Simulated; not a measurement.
# KF, response to strain

Take KF in the rock salt structure (space group Fm-3m, No. 225; a = 5.3068 Å) as the base. Axes: x, y, z lie along the cube axes.

Strains are applied to the cell and any free atomic positions relax; under biaxial strain the out-of-plane vector relaxes too.

The values are results of PBEsol (PAW; 420 eV plane waves; scalar-relativistic without spin-orbit coupling), not measurements.

Notes on the quantities. energy relative to the base: free energy F.

```csv
"biaxial strain, plane normal [111], relaxed out of plane (%)",energy relative to the base (meV/atom)
-2.08,2.8
-1.67,?
-1.25,1.0
-0.83,0.4
-0.42,0.1
0,0.0
```

### Question
Fit ΔE = Aε² + Bε³ (ε in %) to the rows shown and predict the withheld row.

### Answer
Least squares on the printed values gives A = 0.598 and B = -0.024 meV/atom (largest residual 0.0 meV/atom); this predicts 1.8 meV/atom, and the run gives 1.8 meV/atom, in agreement.

Whether these cells are dynamically stable was not tested.
